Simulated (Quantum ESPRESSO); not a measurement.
Troubleshooting Quantum ESPRESSO: a failed run on CdIn2S4 (Fd-3m, 14 atoms in the cell). The aim is a self-consistent single point with DFT, PBE, plane waves, GBRV 1.5 ultrasoft (PBE) pseudopotentials.

Cell that was meant: a = 7.6650 Å, b = 7.6650 Å, c = 7.6650 Å, α = 60.00°, β = 60.00°, γ = 60.00°.

Part of the input:

```fortran
   0.0000000000     5.4200000000     5.4200000000
   5.4200000000     0.0000000000     5.4200000000
   5.4200000000     5.4200000000     0.0000000000
ATOMIC_POSITIONS direct
Cd    0.0000000000    0.0000000000    0.0000000000
Cd    0.2500000000    0.2500000000    0.2500000000
In    0.6250000000    0.1250000000    0.6250000000
```

Output (repeated stretches shortened):

```
     This program is part of the open-source Quantum ESPRESSO suite
     for quantum simulation of materials; please cite

 %%%%%%%%%%%%%%%%%%%%%%%%%%%%%%%%%%%%%%%%%%%%%%%%%%%%%%%%%%%%%%%%%%%%%%%%%%%%%%
     Error in routine read_cards (1):
     unknown option for ATOMIC_POSITION: ATOMIC_POSITIONS DIRECT
 %%%%%%%%%%%%%%%%%%%%%%%%%%%%%%%%%%%%%%%%%%%%%%%%%%%%%%%%%%%%%%%%%%%%%%%%%%%%%%

     stopping ...
```

From the messages shown, name the fault and mend the input.

The fault is a value that the program does not know. The key takes a closed list of words, and names differ between codes. To fix it, use one of the words that the key accepts. The program stopped before any SCF iteration.

An input that runs soundly differs in these lines (not the only fix; some lines may just follow from the change or write a value another way):
```diff
-ATOMIC_POSITIONS direct
+ATOMIC_POSITIONS crystal
```

With that input, the run converged in 12 iterations: free energy E − TS -13017.1572 eV; top of the valence band (on the code's own zero) 6.47 eV; gap on the k-point mesh 1.35 eV; pressure 3.59 GPa; largest force (vector length) 0.513 eV/Å (DFT, PBE, plane waves, GBRV 1.5 ultrasoft (PBE) pseudopotentials).

On the sound input: the starting cell has typed, rounded lattice constants, without a prior relaxation at this level. With a pressure of about 4 GPa the cell is away from its equilibrium volume at this level.
